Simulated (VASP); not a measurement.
# Pt: energy against strain

Pt (fcc, Fm-3m, 15.004 Å³/atom at rest, cube axes along x, y and z) under an equal strain ε along x and y, with z held. PBEsol in VASP (plane waves, PAW), 480 eV, 20×20×20 Γ-centred mesh, Methfessel-Paxton smearing 0.10 eV; the cell holds one atom, so no ions are relaxed.

Here s stands for strain and y for E less E0.

```
strain (%)  E less E0 (meV/atom)
----------  --------------------
-3.00                          ?
-1.50                      14.50
-1.00                       6.49
-0.50                       1.71
0.00                        0.00
0.50                        1.18
1.00                        5.10
1.50                       11.59
```

The 7 complete rows are fitted with a parabola, y against s. Least squares gives y = -0.003 - 0.8600·s + 5.7990·s². Residuals (row less fit): 0.165, -0.166, -0.167, 0.003, 0.163, 0.164, -0.165; standard error 0.202 (degrees of freedom: 4). Twice the quadratic coefficient over the volume, 2 × 5.7990 meV × 10⁴ × 0.1602 / 15.004 Å³, is the elastic constants 2(C11 + C12) = 1238 ± 19 GPa.

Problem. What does the fit predict for y at s = -3.00, and how far is the calculated value from it?

Solution. y = -0.003 - 0.8600 × (-3.0) + 5.7990 × (-3.0)² = 54.768 meV/atom. The calculation gives 59.78 meV/atom, 5.012 meV/atom above the prediction (8.4 % of the range of y in the table). The row lies outside the fitted rows, so this is an extrapolation. From the scatter of the fitted rows alone, a prediction at this place has a standard error of 0.773 meV/atom, so the miss is 6.5 times that.

One order more, fitted to all 13 runs of the series, follows each within 0.05, so the miss is the next term of a smooth law. In a metal these values are sensitive to mesh and smearing; energies are taken to zero smearing, stresses follow the free energy. Rows are the converged runs of the series near zero and its far end; series whose fitted rows scatter by over a few per cent of the range, as at a crossing or softening among them, aren't shown in this form. Most that stay on the fit to the last digits aren't either.
